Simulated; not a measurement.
Consider Al3V (space group I4/mmm, No. 139; a cell from a computed database, its experimental status unchecked; relaxed with 0.1 eV smearing).

```yaml
crystal:
  lattice:
    - [-1.86947, 1.86947, 4.12342]
    - [1.86947, -1.86947, 4.12342]
    - [1.86947, 1.86947, -4.12342]
  atoms:
    - { symbol: Al, position: [0.50000, 0.50000, 0.00000] }
    - { symbol: Al, position: [0.75000, 0.25000, 0.50000] }
    - { symbol: Al, position: [0.25000, 0.75000, 0.50000] }
    - { symbol: V, position: [0.00000, 0.00000, 0.00000] }
```

All numbers come from Kohn–Sham DFT with the PBEsol functional, run with PAW and 420 eV plane waves, scalar-relativistic without spin-orbit coupling.

Before the change:

- Pressure = 0.0 GPa
- Band gap = zero

Perturbation: an isotropic linear strain of −0.59 %; the atoms relax in the strained cell.

**Question.** Estimate the effect on the pressure, energy relative to the base and band gap.

**Answer.** The pressure (mean of the normal stresses, compression positive) goes from zero to 2.3 GPa; the energy grows by 1.8 meV/atom; the band gap is still zero.

Whether these cells are dynamically stable was not tested. Seeded moments were not kept for the base. The final runs are not spin-polarised.
